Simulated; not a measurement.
Time series of an NVE run of CuI (zinc blende), cell Cu32I32, started from the crystal [in the run: it stayed crystalline; density 5.46 g/cm³, volume +5 % from the start crystal's]. Method: PBE, large-core I (plane waves, PAW). Free energies are counted from the first row's. On the run's last frame a denser k-mesh moved the forces by 0.007 eV/Å rms, the static pressure by -0.23 GPa and the free energy by -16 meV/atom, which is about how far such values are converged.

```tsv
t (fs)	F − F0 (eV)	E_kin (eV)	P (GPa)	gap at the supercell's Γ (eV)
0.0	0.000	2.520	0.03	1.10
72.0	0.547	1.974	0.17	1.08
144.0	-0.277	2.797	0.09	1.09
216.0	0.356	2.165	-0.03	1.04
288.0	0.009	2.511	-0.20	1.04
360.0	0.195	2.326	0.12	1.12
432.0	0.053	2.467	0.15	1.12
504.0	-0.023	2.544	0.04	1.07
576.0	0.082	2.438	-0.20	1.05
648.0	0.535	1.986	0.08	1.08
720.0	0.076	2.444	0.12	1.08
792.0	0.209	2.311	0.07	1.07
864.0	-0.084	2.604	0.02	1.08
936.0	-0.247	2.767	0.02	1.10
1008.0	-0.022	2.542	0.04	1.10
1080.0	0.266	2.254	0.03	1.08
1152.0	0.099	2.421	-0.03	1.07
1224.0	0.072	2.449	-0.04	1.07
1296.0	-0.106	2.626	0.04	1.07
1368.0	0.095	2.426	0.19	1.11
1440.0	0.134	2.386	0.22	1.10
1512.0	0.160	2.361	0.04	1.07
1584.0	-0.160	2.680	-0.08	1.07
1656.0	0.319	2.201	0.15	1.09
1728.0	-0.229	2.749	-0.02	1.07
1800.0	0.045	2.475	0.10	1.07
1872.0	-0.226	2.746	-0.02	1.08
1944.0	0.186	2.334	0.26	1.11
2016.0	0.002	2.518	0.02	1.13
2088.0	0.331	2.189	0.11	1.10
2160.0	-0.336	2.855	0.00	1.08
2232.0	0.094	2.426	0.16	1.08
```

Estimate the mean temperature and pressure of the run and judge its energy conservation.

With 3N − 3 = 189 degrees of freedom, T = 2⟨E_kin⟩/((3N − 3)k_B) = 302 ± 3 K over all steps; mean pressure 0.05 ± 0.02 GPa; F + E_kin drifts by 0.00 meV/atom per ps, negligible against the kinetic energy. The gap at the supercell's Γ point averages 1.08 eV.
